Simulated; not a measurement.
**A computed series for Si: point defects**

Base system: a 16-atom supercell of Si in the diamond structure (space group Fd-3m, No. 227; a = 5.470 Å) at its relaxed geometry.

One neutral defect a cell, atoms relaxed at fixed cell.

Calculations: PBE, PAW, 420 eV (without spin-orbit coupling), earlier PAW set.

```json
[
 {"change": "perfect supercell", "largest displacement of a host atom from its site in the perfect cell": "–", "pressure": "0.0 GPa"},
 {"change": "Ti on a Si site", "largest displacement of a host atom from its site in the perfect cell": "0.10 Å", "pressure": "2.4 GPa"},
 {"change": "H interstitial (started 2.23 Å from the nearest host atom)", "largest displacement of a host atom from its site in the perfect cell": "0.04 Å", "pressure": "0.3 GPa"},
 {"change": "Li interstitial (started 2.23 Å from the nearest host atom)", "largest displacement of a host atom from its site in the perfect cell": "0.06 Å", "pressure": "1.1 GPa"},
 {"change": "Ge on a Si site", "largest displacement of a host atom from its site in the perfect cell": "(withheld)", "pressure": "(withheld)"},
 {"change": "Si interstitial (started 2.37 Å from the nearest host atom), symmetric start", "largest displacement of a host atom from its site in the perfect cell": "0.05 Å", "pressure": "3.1 GPa"}
]
```

Some entries are withheld; estimate them.


- Ge on a Si site, largest displacement of a host atom from its site in the perfect cell: 0.03 Å
- Ge on a Si site, pressure: 0.7 GPa

Other magnetic orders, which the real material may have, were not ruled out. In so small a cell the defect repeats every few ångströms: this is an ordered compound, not a dilute defect. A case with no gap was solved on a k-mesh chosen for an insulator, which is coarse for it. Defects with a symmetric start kept the site's symmetry and may sit on a saddle; the others started slightly shaken. Seeded moments were not kept for Ti on a Si site, H interstitial (started 2.23 Å from the nearest host atom), Li interstitial (started 2.23 Å from the nearest host atom) and Ge on a Si site and more.
